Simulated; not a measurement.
CdTe: Cd → Zn

Start from CdTe in the zinc blende structure (space group F-43m, No. 216; a = 6.618 Å).

Now apply this change: Zn takes the place of Cd on all its sites; the structure is relaxed again.

The values are results of an electronic-structure code, PBE, PAW, cutoff 420 eV, spin-orbit coupling left out, not measurements. Γ-centred 9×9×9 mesh, Fermi–Dirac width 0.05 eV.

```tsv
quantity	base	changed	shift
volume per atom	36.23 Å³	29.49 Å³	-6.74 Å³
space group	F-43m (No. 216)	F-43m (No. 216)	–
shortest interatomic distance	2.866 Å	2.676 Å	-0.190 Å
band gap	0.59 eV	1.08 eV	+0.49 eV
gap character	direct at Γ	direct at Γ	–
electron mass	0.053 mₑ (at Γ)	0.077 mₑ (at Γ)	–
```

Cost of the whole job for the changed cell (relaxation, final SCF and bands): roughly 30 core-seconds.

With Te present, leaving out spin-orbit coupling can change the band edges. Masses are band curvatures over ±0.01 Å⁻¹ around the edge. Whether these cells are dynamically stable was not tested.
